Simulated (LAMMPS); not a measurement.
Molecular dynamics of a melt made from Pd (fcc), 2048 atoms, at 1830 K and 0 GPa, brought to that temperature within a few picoseconds.

Level of theory: classical MD, pair style meam, file library.meam (library.meam-Pd) (LAMMPS).

The state found is liquid. The density is 10.166 ± 0.005 g/cm³ and the volume per atom is 17.383 ± 0.008 Å³. The enthalpy per atom is -3.0947 ± 0.0006 eV. The first peak of g(r) is 2.65 Å, height 2.9. The coordination number comes out as 9.6 (counted to 3.38 Å) and the most common Pd-Pd-Pd angle is in the 3° bin centred on 58.5° (mean of all 97°). The self-diffusion coefficient of Pd (not corrected for cell size; error set to 5 % at least) comes out as (4.1 ± 0.2) × 10^-5 cm²/s and the mean frequency of the velocity spectrum comes out as 4.2 THz. The cost comes out as about 11 core-minutes (a rough figure).

Potential: file library.meam of the LAMMPS distribution; its header cites Baskes, Phys Rev B, 46, 2727-2742 (1992).

Caution: the potential MEAM library.meam-Pd is a first-neighbour MEAM set with a 4 Å cutoff, used here without a parameter file and away from the static properties it was fitted to.

States go by the mean squared displacement: a species diffuses where it passes 1.5 Å², still rises and gives D over 1e-6 cm²/s; a crystal has left its structure where atoms lie 0.35 Å off their sites on average or a cubic box changes its shape by 3 %.

Errors shown are sampling errors alone.

```csv
t (ps),MSD (Å²)
0.1000,0.239
0.2000,0.473
0.3000,0.712
0.4000,0.948
0.5000,1.18
0.6000,1.41
0.7000,1.65
0.8000,1.88
0.9000,2.11
1.100,2.57
1.300,3.04
1.500,3.52
1.700,3.98
2.000,4.68
2.300,5.40
2.700,6.34
3.200,7.53
3.700,8.70
4.300,10.1
5.000,11.8
5.800,13.7
6.800,16.0
7.900,18.6
9.200,21.8
10.70,25.4
12.50,29.8
14.50,34.7
16.90,40.5
19.60,47.2
22.80,55.0
26.60,64.1
30.90,74.6
36.00,87.3
```
